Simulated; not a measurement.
Element substitutions in Ta2N

The parent structure is Ta2N in the anti-CdI2 type structure (space group P-3m1, No. 164; a = 3.0506 Å, c = 4.7988 Å).

Each row replaces one element on all its sites; cell and atoms are relaxed.

Calculations: PBEsol-D3(BJ), without spin-orbit coupling.

| change | shortest interatomic distance | density | c/a ratio |
|---|---|---|---|
| base | 2.145 Å | 16.14 g/cm³ | 1.573 |
| Ta → Fe | 1.891 Å | 7.75 g/cm³ | 1.494 |
| N → Br | 2.632 Å | 12.89 g/cm³ | 1.964 |
| N → Sb | ___ | ___ | ___ |
| N → F | 2.596 Å | 13.32 g/cm³ | 1.792 |

Q: Some entries are withheld; estimate them.

A: 
- N → Sb, shortest interatomic distance: 2.703 Å
- N → Sb, density: 13.93 g/cm³
- N → Sb, c/a ratio: 1.915

The magnetic state is the one reached from the starting moments; the real material's order can differ, and small cells can't hold many antiferromagnetic ones. No phonon test of stability was made. As relaxed here, Ta2Br, Ta2Sb and Ta2F are hypothetical phases, not in the database extracts checked. For Fe2N in this form, whether it has been made was not checked. No Hubbard U is applied, and correlation can decide whether such a compound is a metal. Spin-polarised in the final run: Fe2N, which is ferromagnetic here; the other runs are not. An odd electron count without spin: Ta2N, Ta2Br, Ta2Sb and Ta2F. Ta2Br, Ta2Sb and Ta2F changed shape markedly on relaxing and may have left the parent's structure type: their shortest distance is Ta–Ta, where in Ta2N it is Ta–N. Ta2Br and Ta2F have a high density of states at the Fermi level and may be magnetic at this level.
